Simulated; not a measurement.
SrCl2: response to strain

Start from SrCl₂ in the fluorite structure (space group Fm-3m, No. 225).

```
SrCl2
1.0
    0.00000     3.52050     3.52050
    3.52050     0.00000     3.52050
    3.52050     3.52050     0.00000
Sr Cl
1 2
Direct
  0.00000   0.00000   0.00000
  0.25000   0.25000   0.25000
  0.75000   0.75000   0.75000
```

Strains are applied to the cell and any free atomic positions relax.

Calculations: PBE, PAW, 420 eV (scalar-relativistic without spin-orbit coupling).

```csv
isotropic strain (%),pressure (GPa)
-3,3.8
-2.5,?
-2,2.3
-1.5,1.7
0,0.0
0.5,-0.5
1,-0.9
2.5,-2.1
3,-2.4
```

Fit P = P₀ − Bδ + Cδ² with δ = (1 + ε)³ − 1 to the rows shown and predict the withheld row.

Least squares on the printed values gives P₀ = 0.0 GPa, B = 34.6 GPa, C = 95.6 GPa (largest residual 0.1 GPa); this predicts 3.0 GPa, and the run gives 3.0 GPa, in agreement.

Whether these cells are dynamically stable was not tested.
